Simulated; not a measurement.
```
Os
1.0
    2.75451     0.00000     0.00000
   -1.37725     2.38547     0.00000
    0.00000     0.00000    30.58328
Os
14
Cartesian
  0.00000   0.00000   0.03231
  0.00000   1.59032   2.18445
  0.00000   0.00000   4.36904
  0.00000   1.59032   6.55363
  0.00000   0.00000   8.70577
  0.00000   1.59032  10.88203
  0.00000   3.18063  13.14769
  0.00000   0.00000  15.32395
  0.00000   3.18063  17.47609
  0.00000   0.00000  19.66068
  0.00000   3.18063  21.84527
  0.00000   0.00000  23.99741
  0.00000   3.18063  26.17367
  0.00000   1.59032  28.43933
```

The numbers are results of PBE (plane waves to 420 eV, PAW), not measurements. Scalar-relativistic, without spin–orbit coupling. Its k-point mesh 27×27×3, Fermi–Dirac width 0.1 eV.

Task: This stack holds a planar fault. Which, and at what energy?

Result: 2 × I2 fault in 2H of Os, layers hhhhhcchhhhhcc; about 730 mJ/m² each.
